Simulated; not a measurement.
Band offsets of ZnS less GaP at a (11-20) junction, both in the wurtzite type (GaP and ZnS held in this type, which need not be the stable form) on the lattice of GaP, plain interfaces, from a 7/7 superlattice relaxed at PBE. Every level ran on that geometry; hybrids on coarser meshes.

Levels used, each named beside its values: PBE (plane waves to 420 eV, PAW); r2SCAN (plane waves to 500 eV, PAW); HSE06 (plane waves to 420 eV, PAW). Geometries and values that name no level are of the first. No spin–orbit coupling; PBE gaps are too small against experiment. Its k-point mesh 4×4×1, Fermi–Dirac width 0.01 eV. HSE06 ran on meshes of its own (3×3×5, 3×3×1); its edges and gaps are taken over the mesh and over extra points off it, mostly where PBE has its edges.

| level | valence offset (eV) | conduction offset (eV) | alignment |
|---|---|---|---|
| PBE | -0.86 | – | – |
| r2SCAN | -0.94 | -0.10 | type II |
| HSE06 | ___ | ___ | – |

Question: What belongs in the gaps?

Answer: 
- HSE06, valence offset (eV): -1.15
- HSE06, conduction offset (eV): -0.09

Against the last row, PBE's valence offset differs by +0.29 eV (PBE less that row).
